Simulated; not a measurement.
Functionals compared on the (111) surface of LaB6 in its 1x1 cell (cut with top plane 3 B, bottom plane 3 B), outermost plane spacing 0.48 Å in the ideal cut, in the program (plane waves, PAW). The structure was relaxed with PBE; the other rows are single points on it, each with its references at the same level. Cutoff 420 eV (500 eV for r2SCAN).

Set-up: 35 atoms, B30La5, 10.6 Å thick at the start; mesh 8x8x1; 0.1 eV smearing; dipole correction on; all atoms relaxed; start symmetry kept, larger cells not searched; no spin, no spin-orbit, no U. These notes are the PBE run's.

```csv
functional,surface energy (J/m²),work function of the top face (eV),rough cost of the single point
PBE,1.56,3.92,–
LDA,1.91,4.22,around 70 core-seconds (rough)
PBEsol,[?],[?],very roughly 70 core-seconds
RPBE,1.38,3.80,about 70 core-seconds (a rough figure)
r2SCAN,1.63,3.89,roughly 2.2 core-minutes
```

Some entries are withheld; supply them.


- PBEsol, surface energy (J/m²): 1.79
- PBEsol, work function of the top face (eV): 4.02

The program is a first-principles code.
